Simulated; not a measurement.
The starting structures come from a database of crystals and need not be the phases stable at ambient conditions.

 Where the default PAW files enter, the runs use the earlier of the program's two default sets.

Crystal: CsAu (Pm-3m, CsCl type, not sure to be the ambient phase, 2 atoms a cell, 39.3 Å³ an atom); both levels run on this one cell.

Complex bands along the normal of (001) by the program (plane waves, PAW, no spin-orbit coupling). r2SCAN gives a gap of 1.33 eV and a slowest mid-gap decay of 0.138 1/Å.

Problem. What does PBE give on the same cell, and what does that do to the current through 2 nm?

Solution. Gap 1.00 eV, κ = 0.117 1/Å. The mid-gap transmission through 2 nm changes by exp(2 × 20 × (0.138 − 0.117)) = a factor of 2.3 against r2SCAN.

The program is an electronic-structure code.
